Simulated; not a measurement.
Relaxation of the outer planes of the (111) surface of fcc Ag in its 1x1 cell, outermost plane spacing 2.40 Å in the ideal cut.

Calculation: PBE (plane waves to 420 eV, PAW).

Set-up: 15 atoms, 33.5 Å thick at the start; mesh 15x15x1; 0.1 eV smearing; dipole correction on; all atoms relaxed, but only until forces were below 0.02 eV/Å, which leaves spacing changes as small as these rough; start symmetry kept, larger cells not searched; no spin, no spin-orbit, no U.

| plane | atoms | bulk spacing to the next (Å) | relaxed spacing (Å) | change (%) | rumpling (Å) |
|---|---|---|---|---|---|
| 1 | Ag | 2.395 | [?] | [?] | 0.00 |
| 2 | Ag | 2.395 | 2.386 | -0.4 | 0.00 |

Complete the blanks.


- 1, relaxed spacing (Å): 2.382
- 1, change (%): -0.6
